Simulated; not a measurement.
Start of a relaxation of CaB6 (CaB6 type start, 56-atom cell) (held in this type by symmetry, stable or not):

```yaml
crystal:
  lattice:
    - [8.27688, 0.00000, 0.00000]
    - [0.00000, 8.27688, 0.00000]
    - [0.00000, 0.00000, 8.27688]
  atoms:
    - { symbol: Ca, position: [0.00000, 0.00000, 0.00000] }
    - { symbol: Ca, position: [0.00000, 0.00000, 0.50000] }
    - { symbol: Ca, position: [0.00000, 0.50000, 0.00000] }
    - { symbol: Ca, position: [0.00000, 0.50000, 0.50000] }
    - { symbol: Ca, position: [0.50000, 0.00000, 0.00000] }
    - { symbol: Ca, position: [0.50000, 0.00000, 0.50000] }
    - { symbol: Ca, position: [0.50000, 0.50000, 0.00000] }
    - { symbol: Ca, position: [0.50000, 0.50000, 0.50000] }
    - { symbol: B, position: [0.40006, 0.25000, 0.25000] }
    - { symbol: B, position: [0.40006, 0.25000, 0.75000] }
    - { symbol: B, position: [0.40006, 0.75000, 0.25000] }
    - { symbol: B, position: [0.40006, 0.75000, 0.75000] }
    - { symbol: B, position: [0.90006, 0.25000, 0.25000] }
    - { symbol: B, position: [0.90006, 0.25000, 0.75000] }
    - { symbol: B, position: [0.90006, 0.75000, 0.25000] }
    - { symbol: B, position: [0.90006, 0.75000, 0.75000] }
    - { symbol: B, position: [0.09994, 0.25000, 0.25000] }
    - { symbol: B, position: [0.09994, 0.25000, 0.75000] }
    - { symbol: B, position: [0.09994, 0.75000, 0.25000] }
    - { symbol: B, position: [0.09994, 0.75000, 0.75000] }
    - { symbol: B, position: [0.59994, 0.25000, 0.25000] }
    - { symbol: B, position: [0.59994, 0.25000, 0.75000] }
    - { symbol: B, position: [0.59994, 0.75000, 0.25000] }
    - { symbol: B, position: [0.59994, 0.75000, 0.75000] }
    - { symbol: B, position: [0.25000, 0.40006, 0.25000] }
    - { symbol: B, position: [0.25000, 0.40006, 0.75000] }
    - { symbol: B, position: [0.25000, 0.90006, 0.25000] }
    - { symbol: B, position: [0.25000, 0.90006, 0.75000] }
    - { symbol: B, position: [0.75000, 0.40006, 0.25000] }
    - { symbol: B, position: [0.75000, 0.40006, 0.75000] }
    - { symbol: B, position: [0.75000, 0.90006, 0.25000] }
    - { symbol: B, position: [0.75000, 0.90006, 0.75000] }
    - { symbol: B, position: [0.25000, 0.09994, 0.25000] }
    - { symbol: B, position: [0.25000, 0.09994, 0.75000] }
    - { symbol: B, position: [0.25000, 0.59994, 0.25000] }
    - { symbol: B, position: [0.25000, 0.59994, 0.75000] }
    - { symbol: B, position: [0.75000, 0.09994, 0.25000] }
    - { symbol: B, position: [0.75000, 0.09994, 0.75000] }
    - { symbol: B, position: [0.75000, 0.59994, 0.25000] }
    - { symbol: B, position: [0.75000, 0.59994, 0.75000] }
    - { symbol: B, position: [0.25000, 0.25000, 0.40006] }
    - { symbol: B, position: [0.25000, 0.25000, 0.90006] }
    - { symbol: B, position: [0.25000, 0.75000, 0.40006] }
    - { symbol: B, position: [0.25000, 0.75000, 0.90006] }
    - { symbol: B, position: [0.75000, 0.25000, 0.40006] }
    - { symbol: B, position: [0.75000, 0.25000, 0.90006] }
    - { symbol: B, position: [0.75000, 0.75000, 0.40006] }
    - { symbol: B, position: [0.75000, 0.75000, 0.90006] }
    - { symbol: B, position: [0.25000, 0.25000, 0.09994] }
    - { symbol: B, position: [0.25000, 0.25000, 0.59994] }
    - { symbol: B, position: [0.25000, 0.75000, 0.09994] }
    - { symbol: B, position: [0.25000, 0.75000, 0.59994] }
    - { symbol: B, position: [0.75000, 0.25000, 0.09994] }
    - { symbol: B, position: [0.75000, 0.25000, 0.59994] }
    - { symbol: B, position: [0.75000, 0.75000, 0.09994] }
    - { symbol: B, position: [0.75000, 0.75000, 0.59994] }
```

Level of theory: PBE (plane waves to 420 eV, PAW). No spin–orbit coupling. Its k-point mesh 4×4×4, Fermi–Dirac width 0.05 eV.

Held fixed: nothing of the cell; free forces relaxed under 0.03 eV/Å.

Problem. What does it relax into, and how much energy is released?

Solution. The energy falls by 0.095 eV, and the end has space group Pm-3m, which the start had and the run cannot lower.

```yaml
crystal:
  lattice:
    - [8.29488, 0.00000, 0.00000]
    - [0.00000, 8.29488, 0.00000]
    - [0.00000, 0.00000, 8.29488]
  atoms:
    - { symbol: Ca, position: [0.00000, 0.00000, 0.00000] }
    - { symbol: Ca, position: [0.00000, 0.00000, 0.50000] }
    - { symbol: Ca, position: [0.00000, 0.50000, 0.00000] }
    - { symbol: Ca, position: [0.00000, 0.50000, 0.50000] }
    - { symbol: Ca, position: [0.50000, 0.00000, 0.00000] }
    - { symbol: Ca, position: [0.50000, 0.00000, 0.50000] }
    - { symbol: Ca, position: [0.50000, 0.50000, 0.00000] }
    - { symbol: Ca, position: [0.50000, 0.50000, 0.50000] }
    - { symbol: B, position: [0.39911, 0.25000, 0.25000] }
    - { symbol: B, position: [0.39911, 0.25000, 0.75000] }
    - { symbol: B, position: [0.39911, 0.75000, 0.25000] }
    - { symbol: B, position: [0.39911, 0.75000, 0.75000] }
    - { symbol: B, position: [0.89911, 0.25000, 0.25000] }
    - { symbol: B, position: [0.89911, 0.25000, 0.75000] }
    - { symbol: B, position: [0.89911, 0.75000, 0.25000] }
    - { symbol: B, position: [0.89911, 0.75000, 0.75000] }
    - { symbol: B, position: [0.10089, 0.25000, 0.25000] }
    - { symbol: B, position: [0.10089, 0.25000, 0.75000] }
    - { symbol: B, position: [0.10089, 0.75000, 0.25000] }
    - { symbol: B, position: [0.10089, 0.75000, 0.75000] }
    - { symbol: B, position: [0.60089, 0.25000, 0.25000] }
    - { symbol: B, position: [0.60089, 0.25000, 0.75000] }
    - { symbol: B, position: [0.60089, 0.75000, 0.25000] }
    - { symbol: B, position: [0.60089, 0.75000, 0.75000] }
    - { symbol: B, position: [0.25000, 0.39911, 0.25000] }
    - { symbol: B, position: [0.25000, 0.39911, 0.75000] }
    - { symbol: B, position: [0.25000, 0.89911, 0.25000] }
    - { symbol: B, position: [0.25000, 0.89911, 0.75000] }
    - { symbol: B, position: [0.75000, 0.39911, 0.25000] }
    - { symbol: B, position: [0.75000, 0.39911, 0.75000] }
    - { symbol: B, position: [0.75000, 0.89911, 0.25000] }
    - { symbol: B, position: [0.75000, 0.89911, 0.75000] }
    - { symbol: B, position: [0.25000, 0.10089, 0.25000] }
    - { symbol: B, position: [0.25000, 0.10089, 0.75000] }
    - { symbol: B, position: [0.25000, 0.60089, 0.25000] }
    - { symbol: B, position: [0.25000, 0.60089, 0.75000] }
    - { symbol: B, position: [0.75000, 0.10089, 0.25000] }
    - { symbol: B, position: [0.75000, 0.10089, 0.75000] }
    - { symbol: B, position: [0.75000, 0.60089, 0.25000] }
    - { symbol: B, position: [0.75000, 0.60089, 0.75000] }
    - { symbol: B, position: [0.25000, 0.25000, 0.39911] }
    - { symbol: B, position: [0.25000, 0.25000, 0.89911] }
    - { symbol: B, position: [0.25000, 0.75000, 0.39911] }
    - { symbol: B, position: [0.25000, 0.75000, 0.89911] }
    - { symbol: B, position: [0.75000, 0.25000, 0.39911] }
    - { symbol: B, position: [0.75000, 0.25000, 0.89911] }
    - { symbol: B, position: [0.75000, 0.75000, 0.39911] }
    - { symbol: B, position: [0.75000, 0.75000, 0.89911] }
    - { symbol: B, position: [0.25000, 0.25000, 0.10089] }
    - { symbol: B, position: [0.25000, 0.25000, 0.60089] }
    - { symbol: B, position: [0.25000, 0.75000, 0.10089] }
    - { symbol: B, position: [0.25000, 0.75000, 0.60089] }
    - { symbol: B, position: [0.75000, 0.25000, 0.10089] }
    - { symbol: B, position: [0.75000, 0.25000, 0.60089] }
    - { symbol: B, position: [0.75000, 0.75000, 0.10089] }
    - { symbol: B, position: [0.75000, 0.75000, 0.60089] }
```
